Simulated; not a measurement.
The starting structures come from a database of crystals and need not be the phases stable at ambient conditions.

Data:

```xyz
12
Lattice="9.5416 0.0000 0.0000 -4.7708 8.2633 0.0000 4.7708 2.7544 3.8953" Properties=species:S:1:pos:R:3 pbc="T T T"
Cd    -2.3854     4.1316     0.0000
Cd     2.3854     4.1316     0.0000
Cd     0.0000     0.0000     0.0000
Cd     4.7708     0.0000     0.0000
Se    10.9488     1.9420     1.5483
Se     8.1344     9.0757     2.3470
Se     2.3854     8.5109     1.5483
Se     7.1562     2.5067     2.3470
Se     9.5416     5.5088     3.1457
Se     0.0000     5.5088     0.7496
Se     5.7490     6.0736     1.5483
Se     3.7926     4.9441     2.3470
```

Space group of this cell: Pa-3. The cell is taken as given; by r2SCAN its mean pressure is -1.8 GPa.

Transport runs along the normal of the first two printed cell vectors, the (111) plane of the conventional cell.

The gap is the functional's own, uncorrected, and κ follows it; spin-orbit coupling is left out. Mid-gap values are interpolated between the computed energies.

**Question.** Give the band gap and the smallest decay constant κ at mid-gap that r2SCAN yields.

**Answer.** Gap 1.04 eV on an 8×8×8 mesh. This mesh misses the conduction band's lowest point: propagating states are already open 1.015 eV above the valence top, so the functional's true gap is slightly smaller. κ = 0.167 1/Å, the smallest on a 6×6 in-plane mesh, at (0.333, 0.000) of the in-plane reciprocal vectors. At the zone centre, at the nearest computed energy, the slowest state has κ = 0.19 1/Å.
